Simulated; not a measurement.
Functionals compared on H on the 1x1 (111) surface of rock-salt TiN (cut with top plane N), one in a 2x2 cell, started at the site 'top N', in the program (plane waves, PAW). The structure was relaxed with PBE; the other rows are single points on it, each with its references at the same level. Cutoff 420 eV (500 eV for r2SCAN).

Host crystal: rock-salt TiN, a metal or without a clear band gap (PBE).

Slab: 29 atoms, 6.9 Å thick at the start under the adsorbate (thin: gaps and levels are the slab's own); k 5x5x1, smearing 0.1 eV, dipole-corrected; 12 atoms held, the rest relaxed; held to the start's symmetry, so lower structures may exist; no spin, no spin-orbit, no U, no dispersion correction. At the end it is bonded to N. In PBE it is, or lies within 0.03 eV of, the lowest of the starts that converged. These notes are the PBE run's. Adsorption energies are against ½ H2(g). A negative adsorption energy means that the adsorbate is more stable on the surface than in its reference.

```tsv
functional	adsorption energy (eV)	work function of the top face (eV)	rough cost of the single point
PBE	-1.06	5.14	–
RPBE	(withheld)	(withheld)	very roughly 50 core-seconds
r2SCAN	-1.02	5.20	around 110 core-seconds (rough)
```

### Question
What belongs in the gaps?

### Answer

- RPBE, adsorption energy (eV): -0.92
- RPBE, work function of the top face (eV): 4.99

The program is a code for electronic structure.
